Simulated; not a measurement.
The parent structure is AlN in the zinc blende structure (space group F-43m, No. 216; a = 4.403 Å). Axes: x, y, z lie along the cube axes.

Calculations: PBE (PAW, spin-orbit coupling left out).

For the base:

| Quantity | Value |
|---|---|
| Valley order | X along ⟨100⟩ 3.31 eV; Γ 3.98 eV |
| Valence-band top at Γ | 0.00, 0.00, 0.00 eV |

One thing is altered: tensile biaxial strain of 2.50 % in the plane normal to [111], as in epitaxy on a mismatched substrate; the out-of-plane cell vector and the atoms relax.

**Question.** Estimate the effect on the valley order, in-plane stress, valence-band top at Γ and ratio −ε⊥/ε∥.

**Answer.** The valley order (the lowest conduction-band minima on the path, energy above the VBM, named in the base's zone) goes from X along ⟨100⟩ 3.31 eV; Γ 3.98 eV to X along [001] 3.11 eV; Γ 3.44 eV; the mean in-plane stress (compression positive) comes out as -10.8 GPa; the valence-band top at Γ (three highest levels, from the VBM) changes from 0.00, 0.00, 0.00 eV to 0.00, -0.24, -0.24 eV; the ratio −ε⊥/ε∥ comes out as 0.34.

The levels and masses belong to the bands next to the band gap. Whether these cells are dynamically stable was not tested. This is not the structure that AlN has at room temperature and ambient pressure.
